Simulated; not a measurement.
## Cohesive energy of C11b WSi₂ at several levels of theory

No measured value is used here.

| level (code) | value (eV/atom) | cell (Å³/atom) |
|---|---|---|
| LDA | … | 13.14 |
| PBE | 6.18 | 13.67 |
| r²SCAN-D4 | 6.27 | 13.31 |
| Hartree–Fock | 2.57 | 13.70 |

### Question
Fill in the missing entries.

### Answer

- LDA, value (eV/atom): 7.36

Free atoms are spin-polarised, in the lowest state found; at levels without +SOC their spin–orbit coupling is left out.  Density-functional levels without +SOC have no spin–orbit coupling, which shifts binding energies of heavy elements. Hartree–Fock: the run has no spin polarisation, so it can have missed a magnetic state. Hartree–Fock: the free atom's electronic state is in doubt. Each level is taken at its own relaxed cell. Cutoffs and k meshes differ between the levels. The program's density-functional and Hartree–Fock values are scalar-relativistic unless marked +SOC, with PAW data made under PBE.
